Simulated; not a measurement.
```yaml
crystal:
  lattice:
    - [13.50000, 0.00000, 0.00000]
    - [0.00000, 13.50000, 0.00000]
    - [0.00000, 0.00000, 3.68029]
  atoms:
    - { symbol: Li, position: [0.43022, 0.43022, 0.00000] }
    - { symbol: F, position: [0.42289, 0.42289, 0.50000] }
    - { symbol: F, position: [0.42289, 0.57711, 0.00000] }
    - { symbol: Li, position: [0.43022, 0.56978, 0.50000] }
    - { symbol: F, position: [0.57711, 0.42289, 0.00000] }
    - { symbol: Li, position: [0.56978, 0.43022, 0.50000] }
    - { symbol: Li, position: [0.56978, 0.56978, 0.00000] }
    - { symbol: F, position: [0.57711, 0.57711, 0.50000] }
```

Method: PBE (plane waves to 420 eV, PAW). Mesh 1×1×8. No spin polarisation. It repeats along c; a and b span vacuum. An idealised model, cut from the bulk lattice. It keeps the symmetry and period of its start, so it need not be a minimum against all distortions.

Q: Tabulate the two highest filled and two lowest empty levels along the axis, from the valence top.

A: 
```
k (2π/c)  v2 (eV)  v1 (eV)  c1 (eV)  c2 (eV)
--------  -------  -------  -------  -------
0.000       -0.27     0.00        –        –
0.042       -0.27    -0.01        –        –
0.083       -0.26    -0.02        –        –
0.125       -0.25    -0.06        –        –
0.167       -0.24    -0.10        –        –
0.208       -0.22    -0.15        –        –
0.250       -0.21    -0.21        –        –
0.292       -0.19    -0.19        –        –
0.333       -0.18    -0.18        –        –
0.375       -0.17    -0.17        –        –
0.417       -0.16    -0.16        –        –
0.458       -0.15    -0.15        –        –
0.500       -0.15    -0.15        –        –
```
A dash stands for levels within 1 eV of the vacuum level or above it.
